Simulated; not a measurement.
Method: PBE (plane waves to 420 eV, PAW).

Plane-averaged electrostatic potential energy along the normal, in eV from the Fermi level, for the (100) surface of beta Mo2N in its 1x1 cell (cut with top plane 4 Mo + 2 N, bottom plane 4 Mo + 2 N), outermost plane spacing 2.13 Å in the ideal cut:

```
z (Å)  V (eV)
-----  ------
3.66     4.00
3.94     4.00
4.22     4.00
4.50     4.00
4.78     3.99
5.06     3.98
5.34     3.95
5.62     3.91
5.91     3.82
6.19     3.65
6.47     3.32
6.75     2.66
7.03     1.30
7.31    -1.68
7.59    -8.89
7.87   -17.88
8.16   -22.81
8.44   -20.88
8.72   -14.22
9.00    -7.31
9.28    -4.02
9.56    -7.09
9.84   -15.12
10.12  -22.46
10.41  -23.51
10.69  -17.48
10.97   -8.86
11.25   -3.59
11.53   -3.75
11.81   -9.56
12.09  -18.36
12.37  -23.74
12.66  -21.84
12.94  -14.22
13.22   -6.57
13.50   -3.58
13.78   -6.57
14.06  -14.22
14.34  -21.84
14.62  -23.74
14.91  -18.36
15.19   -9.56
15.47   -3.75
15.75   -3.59
16.03   -8.86
16.31  -17.48
16.59  -23.51
16.87  -22.46
17.16  -15.12
17.44   -7.09
17.72   -4.02
18.00   -7.31
18.28  -14.22
18.56  -20.88
18.84  -22.81
19.12  -17.88
19.41   -8.89
19.69   -1.68
19.97    1.30
20.25    2.66
20.53    3.32
20.81    3.65
21.09    3.82
21.37    3.91
21.66    3.95
21.94    3.98
22.22    3.99
22.50    4.00
22.78    4.00
23.06    4.00
23.34    4.00
```

Slab: 36 atoms, Mo24N12, 10.6 Å thick at the start; k 9x5x1, smearing 0.1 eV, dipole-corrected; all atoms relaxed; symmetry of the start imposed; no spin, no spin-orbit, no U.

The vacuum level lies 4.00 eV above the Fermi level over the top face and 4.00 eV above it under the bottom face.
